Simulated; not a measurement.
Take ZrO2 (space group P4_2/nmc, No. 137; a = 3.584 Å, c = 5.177 Å) as the base.

The other end (x = 1) is HfO₂ (space group P4_2/nmc, No. 137): 10.96 Å³/atom, gap 4.57 eV; this end may not be an ambient phase.

The values are results of plane-wave PAW DFT at the PBEsol level (unnamed code 420 eV), no SOC, not measurements.

Modification: a fraction x = 0.5 of the Zr sites is given to Hf, ordered in a cell of 12 atoms (starting symmetry Pmmn) and fully relaxed.

Starting cell:

```xyz
12
Lattice="-3.5774 0.0000 0.0000 0.0000 -3.5774 0.0000 0.0000 0.0000 10.3338" Properties=species:S:1:pos:R:3 pbc="T T T"
Hf     0.0000     0.0000     0.0000
Zr     0.0000     0.0000     5.1669
Hf    -1.7887    -1.7887     2.5835
Zr    -1.7887    -1.7887     7.7504
O      0.0000    -1.7887     1.0410
O      0.0000    -1.7887     6.2079
O      0.0000    -1.7887     3.6244
O      0.0000    -1.7887     8.7913
O     -1.7887     0.0000     1.5425
O     -1.7887     0.0000     6.7094
O     -1.7887     0.0000     4.1259
O     -1.7887     0.0000     9.2928
```

Question: What does the calculation give for the valence-band top at Γ after the change?

Answer: The valence-band top at Γ (three highest levels, from the VBM) comes out as 0.00, -0.01, -0.09 eV.

Question: What does the calculation give for the gap character after the change?

Answer: The gap character (in this cell's own zone, which can be folded) amounts to direct at Γ.

Question: What happens to the deviation of the volume from the linear?

Answer: The deviation of the volume from the linear (Vegard-type) interpolation is 0.0 %.

Each cell is one ordered arrangement of few atoms, which overstates ordering effects compared with a random alloy. With Hf present, leaving out spin-orbit coupling can change the band edges. Stability against distortions was not tested. This is not the structure that ZrO2 has at room temperature and ambient pressure. This is not the structure that HfO2 has at room temperature and ambient pressure. k-point labels follow each cell's own Brillouin zone.
